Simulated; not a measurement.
Step 5 of a relaxation of a melt-quenched model of amorphous Si20O44 on fcc Rh (111). It is a model cell: composition and starting density were chosen by hand.

```
CELL_PARAMETERS angstrom
      8.12466     0.00000     0.00000
      0.00000     9.38155     0.00000
      0.00000     0.00000    21.85394
ATOMIC_POSITIONS crystal
  Rh 0.00144 0.16629 0.01534
  Rh 0.17225 0.41748 0.01668
  Rh 0.00989 0.66877 0.01795
  Rh 0.17425 0.91395 0.01427
  Rh 0.34937 0.16686 0.01313
  Rh 0.50718 0.41042 0.01078
  Rh 0.34540 0.65916 0.01138
  Rh 0.50554 0.90934 0.00048
  Rh 0.67520 0.16196 0.01696
  Rh 0.84363 0.41410 0.01686
  Rh 0.67599 0.66428 0.01578
  Rh 0.83679 0.91550 0.01767
  Rh 0.17797 0.08065 0.11636
  Rh 0.00953 0.33054 0.11631
  Rh 0.17797 0.58212 0.11287
  Rh 0.01045 0.83238 0.11778
  Rh 0.50967 0.07907 0.11264
  Rh 0.34554 0.33276 0.11485
  Rh 0.51209 0.57974 0.11057
  Rh 0.34433 0.83034 0.11177
  Rh 0.84289 0.07926 0.11465
  Rh 0.67606 0.33040 0.11368
  Rh 0.84183 0.58144 0.11633
  Rh 0.67436 0.83208 0.11656
  Rh 0.01145 0.00249 0.21573
  Rh 0.17988 0.24996 0.21351
  Rh 0.01277 0.50087 0.21356
  Rh 0.18114 0.75064 0.21363
  Rh 0.34766 0.99751 0.21365
  Rh 0.51147 0.24807 0.21400
  Rh 0.34458 0.50021 0.21604
  Rh 0.51134 0.74840 0.21545
  Rh 0.67705 0.99873 0.21659
  Rh 0.84281 0.25050 0.21544
  Rh 0.67858 0.49988 0.21590
  Rh 0.84300 0.75000 0.21667
  Rh 0.01258 0.16953 0.31357
  Rh 0.18523 0.41929 0.31529
  Rh 0.01689 0.67013 0.31192
  Rh 0.17744 0.92070 0.31897
  Rh 0.34815 0.16570 0.31239
  Rh 0.51258 0.41558 0.31357
  Rh 0.34288 0.66829 0.31382
  Rh 0.51053 0.91824 0.31716
  Rh 0.67670 0.16955 0.31400
  Rh 0.84466 0.41973 0.31480
  Rh 0.67732 0.66812 0.31554
  Rh 0.84957 0.91912 0.31554
  Si 0.80107 0.73530 0.55164
  Si 0.77271 0.35171 0.67651
  Si 0.08208 0.95595 0.41940
  Si 0.74440 0.40912 0.53267
  Si 0.96593 0.77493 0.88188
  Si 0.48589 0.49039 0.87451
  Si 0.35812 0.07547 0.61224
  Si 0.86950 0.64901 0.67274
  Si 0.36841 0.35138 0.53918
  Si 0.58656 0.08122 0.71221
  Si 0.04221 0.35361 0.76360
  Si 0.23670 0.10178 0.73939
  Si 0.86588 0.47234 0.87054
  Si 0.05053 0.28738 0.45760
  Si 0.34024 0.78465 0.87567
  Si 0.17380 0.82749 0.53925
  Si 0.30624 0.59266 0.76258
  Si 0.69021 0.83890 0.43395
  Si 0.23891 0.58630 0.62610
  Si 0.91032 0.91299 0.76032
  O  0.31174 0.43431 0.60184
  O  0.40248 0.18811 0.55901
  O  0.18481 0.23887 0.78069
  O  0.62865 0.25214 0.70612
  O  0.12869 0.51028 0.75957
  O  0.02855 0.35212 0.38713
  O  0.45951 0.35744 0.92015
  O  0.87330 0.31288 0.49201
  O  0.75327 0.00399 0.73634
  O  0.75983 0.51740 0.70005
  O  0.03979 0.58964 0.64036
  O  0.42629 0.48495 0.80235
  O  0.95514 0.29979 0.69979
  O  0.17310 0.09277 0.96192
  O  0.24782 0.95576 0.57947
  O  0.91909 0.38664 0.93160
  O  0.54813 0.40553 0.51184
  O  0.88029 0.90718 0.41807
  O  0.24395 0.14317 0.66668
  O  0.08233 0.11531 0.45221
  O  0.81277 0.57159 0.52662
  O  0.47144 0.89311 0.90570
  O  0.26952 0.68784 0.56604
  O  0.97724 0.81679 0.55051
  O  0.55119 0.94722 0.40722
  O  0.88098 0.88231 0.83319
  O  0.21397 0.35916 0.49009
  O  0.67950 0.53684 0.87109
  O  0.52950 0.02002 0.64471
  O  0.98334 0.61183 0.85883
  O  0.67576 0.82718 0.50887
  O  0.91560 0.75975 0.72635
  O  0.32128 0.74489 0.80141
  O  0.37551 0.62375 0.90656
  O  0.68409 0.67719 0.40602
  O  0.74882 0.72921 0.62342
  O  0.15236 0.83328 0.89637
  O  0.85859 0.76951 0.94571
  O  0.19094 0.85173 0.46532
  O  0.34174 0.62711 0.68958
  O  0.89639 0.36068 0.81463
  O  0.42690 0.05644 0.75804
  O  0.75731 0.34683 0.60236
  O  0.09206 0.98321 0.75041
```

Method: PBE, scalar-relativistic without spin-orbit coupling (plane waves to 420 eV, PAW). Sampling: a 2×2×1 Γ-centred mesh; Fermi-Dirac width 0.1 eV; no spin polarisation.

Problem. What forces act on the atoms?

Solution. 
```tsv
atom	Fx	Fy	Fz
Rh1	-0.01	0.01	-0.05
Rh2	0.01	0.01	0.01
Rh3	0.01	-0.09	0.04
Rh4	0.07	0.03	-0.11
Rh5	0.00	-0.11	0.00
Rh6	0.06	-0.03	0.05
Rh7	0.02	-0.10	-0.07
Rh8	0.00	0.02	0.00
Rh9	-0.02	-0.02	-0.11
Rh10	-0.01	0.08	0.06
Rh11	-0.07	-0.03	-0.01
Rh12	0.02	0.02	-0.09
Rh13	-0.02	0.02	0.04
Rh14	0.05	-0.03	-0.01
Rh15	-0.02	0.04	0.02
Rh16	-0.01	-0.04	-0.11
Rh17	-0.03	-0.08	-0.02
Rh18	-0.07	0.02	-0.02
Rh19	-0.01	0.04	0.01
Rh20	0.07	0.05	0.01
Rh21	0.02	-0.01	0.11
Rh22	-0.01	0.12	0.04
Rh23	0.03	-0.01	-0.04
Rh24	-0.04	-0.02	-0.13
Rh25	0.01	-0.03	0.00
Rh26	0.00	-0.02	0.01
Rh27	0.00	0.02	-0.02
Rh28	0.01	-0.02	-0.01
Rh29	0.01	-0.01	0.01
Rh30	0.00	0.04	0.09
Rh31	0.01	0.00	0.07
Rh32	-0.01	0.04	0.03
Rh33	-0.02	0.05	-0.04
Rh34	0.02	-0.02	-0.04
Rh35	0.00	0.02	0.03
Rh36	0.02	0.02	-0.03
Rh37	0.01	0.07	0.01
Rh38	-0.04	-0.03	0.03
Rh39	-0.01	-0.06	-0.01
Rh40	0.01	0.04	-0.06
Rh41	0.01	0.00	0.00
Rh42	0.00	0.02	-0.08
Rh43	-0.01	0.00	0.00
Rh44	0.01	-0.04	-0.03
Rh45	-0.01	0.01	0.01
Rh46	-0.02	0.00	0.07
Rh47	0.00	-0.07	0.05
Rh48	0.03	0.01	-0.05
Si49	0.01	0.08	-0.05
Si50	-0.10	-0.03	0.00
Si51	-0.07	0.11	-0.14
Si52	-0.02	-0.05	0.02
Si53	0.20	0.20	-0.08
Si54	-0.08	0.16	-0.07
Si55	-0.04	-0.08	-0.03
Si56	0.04	0.16	0.19
Si57	0.07	0.02	0.06
Si58	0.07	-0.03	0.12
Si59	0.06	0.12	0.05
Si60	-0.05	-0.10	0.12
Si61	-0.11	0.07	-0.01
Si62	-0.04	-0.19	-0.08
Si63	-0.26	-0.04	-0.03
Si64	-0.01	0.05	0.09
Si65	0.14	0.08	0.34
Si66	0.02	0.01	0.01
Si67	0.05	-0.02	0.07
Si68	0.03	-0.10	0.11
O69	-0.06	0.02	-0.01
O70	0.00	0.01	-0.03
O71	-0.01	0.00	-0.05
O72	0.03	0.01	-0.04
O73	-0.02	-0.05	-0.10
O74	0.03	0.01	0.04
O75	0.03	-0.09	0.05
O76	0.08	0.03	-0.08
O77	-0.04	0.05	-0.06
O78	0.00	-0.05	-0.02
O79	0.00	-0.03	-0.05
O80	0.01	-0.11	-0.05
O81	-0.02	0.00	0.01
O82	-0.03	-0.03	-0.01
O83	0.01	-0.02	-0.01
O84	0.03	-0.03	0.02
O85	-0.03	0.00	-0.01
O86	-0.04	0.03	0.01
O87	0.03	0.00	-0.03
O88	0.00	-0.03	0.07
O89	0.01	-0.01	0.01
O90	0.05	0.04	0.04
O91	0.00	-0.02	0.04
O92	0.01	-0.03	0.01
O93	0.01	0.01	0.01
O94	-0.04	0.03	-0.06
O95	-0.04	0.02	-0.07
O96	0.04	-0.09	0.00
O97	-0.02	0.00	-0.03
O98	-0.09	-0.04	0.08
O99	-0.02	-0.01	0.03
O100	-0.01	-0.06	-0.07
O101	0.02	0.04	-0.04
O102	0.02	0.04	0.13
O103	-0.01	0.02	-0.03
O104	0.00	-0.01	-0.04
O105	0.02	0.01	0.04
O106	-0.01	0.00	0.19
O107	0.02	-0.01	0.07
O108	-0.07	-0.04	-0.08
O109	0.07	-0.02	-0.08
O110	-0.03	0.02	-0.04
O111	0.02	0.02	-0.05
O112	0.01	0.05	-0.09
```
(forces in eV/Å)
